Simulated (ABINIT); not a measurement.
**Input and output of a self-consistent single point for Hf (P1, 4 atoms in the cell) (ABINIT)**

Level of theory: PBE, norm-conserving pseudopotentials (PseudoDojo nc-sr-05 PBE standard) (plane waves; ABINIT).

Input as run:

```
# Hf, PseudoDojo nc-sr-05 PBE standard
pp_dirpath "./"
pseudos "Hf.upf"
acell 3*1.0 Angstrom
rprim
         3.1821620000    0.0000000000    0.0000000000
        -1.5910810000    2.7558330000    0.0000000000
         0.0000000000    0.0000000000   10.2386280000
natom 4
ntypat 1
znucl 72
typat 1 1 1 1
xcart
         0.0308749268    0.0063687301   10.1620942557
        -0.0012760470    0.0066746275    5.0933897939
         0.0084931904    1.8470143933    2.6039697820
         1.5529921119    0.8957752492    7.7371161684
      Angstrom
ecut 29
ixc 11
occopt 3
tsmear 0.00183747
nband 31
kptopt 1
ngkpt 7 7 2
nshiftk 1
shiftk 0 0 0
nstep 100
toldfe 1.0e-09
prtwf 0
prtden 0
prtvol 1
enunit 1
```

The program printed (abridged):

```
 Symmetries : space group P1 (#  1); Bravais aP (primitive triclinic)

 -outvars: echo values of preprocessed input variables --------
            acell      1.8897261329E+00  1.8897261329E+00  1.8897261329E+00 Bohr
             ecut      2.90000000E+01 Hartree
           enunit           1
              ixc          11
         kptrlatt        7    0    0      0    7    0      0    0    2
          kptrlen      3.86964058E+01
            natom           4
            nband          31
            ngfft          30      30      96
             nkpt          50
            nstep         100
             nsym           1
           ntypat           1
           occopt           3
            rprim      3.1821620000E+00  0.0000000000E+00  0.0000000000E+00
                      -1.5910810000E+00  2.7558330000E+00  0.0000000000E+00
                       0.0000000000E+00  0.0000000000E+00  1.0238628000E+01
          spgroup           1
           toldfe      1.00000000E-09 Hartree
           tsmear      1.83747000E-03 Hartree
            typat      1  1  1  1
             xred      1.0858000005E-02  2.3110000134E-03  9.9252500000E-01
                       8.0999998334E-04  2.4219999906E-03  4.9746800000E-01
                       3.3777900001E-01  6.7022000001E-01  2.5432800000E-01
                       6.5055400000E-01  3.2504700002E-01  7.5567900000E-01
            znucl       72.00000

== DATASET  1 ==================================================================

 Exchange-correlation functional for the present dataset will be:
  GGA: Perdew-Burke-Ernzerhof functional - ixc=11
 Citation for XC functional:
  J.P.Perdew, K.Burke, M.Ernzerhof, PRL 77, 3865 (1996)

 Real(R)+Recip(G) space primitive vectors, cartesian coordinates (Bohr,Bohr^-1):
 R(1)=  6.0134147  0.0000000  0.0000000  G(1)=  0.1662949  0.0960104  0.0000000
 R(2)= -3.0067073  5.2077696  0.0000000  G(2)=  0.0000000  0.1920208  0.0000000
 R(3)=  0.0000000  0.0000000 19.3482029  G(3)=  0.0000000  0.0000000  0.0516844
 Unit cell volume ucvol=  6.0591758E+02 bohr^3
 Angles (23,13,12)=  9.00000000E+01  9.00000000E+01  1.20000001E+02 degrees

 getcut: wavevector=  0.0000  0.0000  0.0000  ngfft=  30  30  96
         ecut(hartree)=     29.000   => boxcut(ratio)=   2.04676

12 -101130 3 -1 1656                          pspcod,pspxc,lmax,lloc,mmax
     nproj     2     2     2     2

   4.21330634E+03                                ecore*ucvol(ha*bohr**3)

_setup2: Arith. and geom. avg. npw (full set) are    4516.684    4516.669

--- !BeginCycle
solver: {iscf: 7, nstep: 100, nline: 4, wfoptalg: 0, }
tolerances: {toldfe: 1.00E-09, }
...

     iter   Etot(hartree)      deltaE(h)  residm     vres2
 ETOT  1  -225.55152412405    -2.256E+02 9.604E-02 1.895E+02
 ETOT  2  -225.63890751449    -8.738E-02 1.008E-02 2.377E+02
 ETOT  3  -225.64052890542    -1.621E-03 2.227E-03 1.809E+02
 ETOT  4  -225.64756083977    -7.032E-03 1.581E-03 1.952E+00
 ETOT  5  -225.64763744316    -7.660E-05 7.046E-04 9.958E-01
 ETOT  6  -225.64767240176    -3.496E-05 8.714E-04 1.096E-02
 ETOT  7  -225.64767248858    -8.682E-08 4.156E-04 9.496E-03
 ETOT  8  -225.64767277723    -2.887E-07 4.077E-04 4.386E-04
 ETOT  9  -225.64767279042    -1.319E-08 2.612E-04 6.843E-07
 ETOT 10  -225.64767279045    -3.439E-11 3.273E-04 7.348E-09
 ETOT 11  -225.64767279045     4.547E-13 1.520E-04 7.229E-10

 At SCF step   11, etot is converged :
  for the second time, diff in etot=  4.547E-13 < toldfe=  1.000E-09

 Cartesian components of stress tensor (hartree/bohr^3)
  sigma(1 1)= -5.64971468E-05  sigma(3 2)=  2.67623385E-06
  sigma(2 2)= -4.37092589E-05  sigma(3 1)=  5.87437111E-06
  sigma(3 3)= -4.64720181E-05  sigma(2 1)= -1.05828934E-05

 ----iterations are completed or convergence reached----

 reduced coordinates (array xred) for    4 atoms
       0.010858000005      0.002311000013      0.992525000000
       0.000809999983      0.002421999991      0.497468000000
       0.337779000014      0.670220000015      0.254328000002
       0.650553999996      0.325047000018      0.755678999999
 cartesian forces (eV/Angstrom) at end:
    1     -0.10225564235765    -0.03948813590189     0.55851080506855
    2     -0.01708952062431    -0.01523670976687     0.16789263533975
    3      0.00192252375008    -0.00537593888395    -0.25388596237984
    4      0.11742263923189     0.06010078455271    -0.47251747802846
 frms,max,avg= 2.3413415E-01 5.5851081E-01  -9.254E-08 -1.083E-07 -1.999E-07 e/A
 length scales=  1.889726132886  1.889726132886  1.889726132886 bohr
              =  1.000000000000  1.000000000000  1.000000000000 angstroms
 Fermi (or HOMO) energy (eV) =  10.57753   Average Vxc (eV)= -11.70111
 Eigenvalues (   eV  ) for nkpt=  50  k points:
 kpt#   1, nband= 31, wtk=  0.01020, kpt=  0.0000  0.0000  0.0000 (reduced coord)
 -51.32993  -51.28320  -51.27870  -51.22676  -20.40585  -20.08765  -19.90601  -19.69444
 -19.69069  -19.64696  -19.63486  -19.60501  -19.60325  -19.55575  -19.55273  -19.54056
   3.25489    5.07411    5.27217    6.86193   10.27784   11.00466   11.11564   11.57366
  11.57795   11.68299   11.69627   12.06506   12.13268   12.16094   12.34956
 prteigrs : prtvol=0 or 1, do not print more k-points.

--- !EnergyTerms
comment             : Components of total free energy in Hartree
kinetic             :  5.78831581173297E+01
hartree             :  2.85813462602250E+01
xc                  : -5.70112796426799E+01
Ewald energy        : -1.55803492109320E+02
psp_core            :  6.95359647426296E+00
local_psp           : -1.17166423125152E+02
non_local_psp       :  1.09164494360110E+01
internal            : -2.25646644589324E+02
'-kT*entropy'       : -1.02820112847325E-03
total_energy        : -2.25647672790452E+02
total_energy_eV     : -6.14018544141667E+03
band_energy         : -2.76698857487656E+01
...

-Cartesian components of stress tensor (GPa)         [Pressure=  1.4385E+00 GPa]
- sigma(1 1)= -1.66220317E+00  sigma(3 2)=  7.87375049E-02
- sigma(2 2)= -1.28597058E+00  sigma(3 1)=  1.72829936E-01
- sigma(3 3)= -1.36725375E+00  sigma(2 1)= -3.11359421E-01

 Calculation completed.
```

The run converged in 11 iterations.

The starting cell was generated: these elements placed on a structure prototype, without a prior relaxation; it need not be a known phase or ordering of this composition. Its atoms were displaced at random from the sites of space group no. 194.

Cost on one core of a shared machine: roughly 4 min.
